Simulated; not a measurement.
Response to strain in PbSe

The parent structure is PbSe in the rock salt structure (space group Fm-3m, No. 225).

```
PbSe
1.0
    0.00000     3.05080     3.05080
    3.05080     0.00000     3.05080
    3.05080     3.05080     0.00000
Se Pb
1 1
Cartesian
  0.00000   0.00000   0.00000
  3.05080   3.05080   3.05080
```

Cartesian axes are those of the cell as printed.

Strains are applied to the cell and any free atomic positions relax; under biaxial strain the out-of-plane vector relaxes too.

Levels (PAW): PBEsol (420 eV, no spin-orbit coupling); r2SCAN (500 eV, scalar-relativistic without spin-orbit coupling).

Band gaps by level, all at the geometries relaxed with PBEsol:

| case | PBEsol | r2SCAN |
|---|---|---|
| base | 0.17 eV | 0.54 eV |
| biaxial strain −2.28 %, plane normal [001], relaxed out of plane | zero | 0.35 eV |
| biaxial strain −3.38 %, plane normal [111], relaxed out of plane | zero | zero |
| isotropic strain +1.63 % | 0.32 eV | 0.70 eV |
| tensor shear ε_yz = +3.96 % | zero | 0.09 eV |

Single points use the geometry relaxed with PBEsol. A case with no gap was solved on a k-mesh chosen for an insulator, which is coarse for it. Spin-orbit coupling, missing from the scalar runs, can matter with Pb. Stability against distortions was not tested. All final runs are without spin polarisation. Gaps under 0.05 eV, about the width of the smearing, are given as zero. The zero or small gap of PbSe can change with the level of theory.
